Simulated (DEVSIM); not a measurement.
Structure: isotype n-n heterojunction Al0.3Ga0.7N/GaN, at 300 K.

```
layer (left to right)     material  thickness (μm)  Nd (cm⁻³)  τn (s)   τp (s)
---------------------  -----------  --------------  ---------  ------  -------
1                      Al0.3Ga0.7N           0.210     2.7e16  1.8e-9  5.4e-11
2                              GaN           0.180     3.4e16  1.8e-9   1.8e-9
```

Left contact: ohmic. Right contact: ohmic. Voltage is applied to the left contact. Recombination: SRH at mid-gap, radiative. Mobility is μmin + (μ − μmin)/(1 + (N/Nref)^α).

The device is made up for the run: typed textbook-type constants, with dimensions and the other settings drawn at random. Values at 300 K.

```csv
parameter,Al0.3Ga0.7N,GaN
gap (eV),4.021,3.43
affinity (eV),3.686,4.1
permittivity,9.32,9.5
Nc (cm⁻³),2.3e18,2.3e18
Nv (cm⁻³),4.6e19,4.6e19
μn (cm²/Vs),444,1200
μp (cm²/Vs),30,100
"μn,min",55,55
"μp,min",3,3
"Nref,n",2e17,2e17
"Nref,p",3e17,3e17
αn,1,1
αp,2,2
B (cm³/s),1e-11,1e-11
```

DEVSIM, 1D drift-diffusion, Boltzmann statistics, complete ionisation; no tunnelling, impact ionisation, image-force lowering or self-heating. Band offsets follow the typed affinities; no thermionic-emission limit at abrupt steps, no polarisation charge.

Problem. Give the dark forward current.

Solution. 
```json
[
 {"V (V)": "0.05", "J (A/cm²)": "0.18"},
 {"V (V)": "0.15", "J (A/cm²)": "0.29"},
 {"V (V)": "0.25", "J (A/cm²)": "0.37"},
 {"V (V)": "0.35", "J (A/cm²)": "0.46"},
 {"V (V)": "0.45", "J (A/cm²)": "0.56"},
 {"V (V)": "0.55", "J (A/cm²)": "0.67"},
 {"V (V)": "0.65", "J (A/cm²)": "0.78"},
 {"V (V)": "0.75", "J (A/cm²)": "0.90"},
 {"V (V)": "0.85", "J (A/cm²)": "1.0"},
 {"V (V)": "0.95", "J (A/cm²)": "1.2"},
 {"V (V)": "1.10", "J (A/cm²)": "1.4"},
 {"V (V)": "1.20", "J (A/cm²)": "1.5"},
 {"V (V)": "1.30", "J (A/cm²)": "1.7"},
 {"V (V)": "1.40", "J (A/cm²)": "1.9"},
 {"V (V)": "1.50", "J (A/cm²)": "2.1"},
 {"V (V)": "1.60", "J (A/cm²)": "2.3"},
 {"V (V)": "1.70", "J (A/cm²)": "2.5"},
 {"V (V)": "1.80", "J (A/cm²)": "2.8"},
 {"V (V)": "1.90", "J (A/cm²)": "3.0"},
 {"V (V)": "2.00", "J (A/cm²)": "3.3"}
]
```
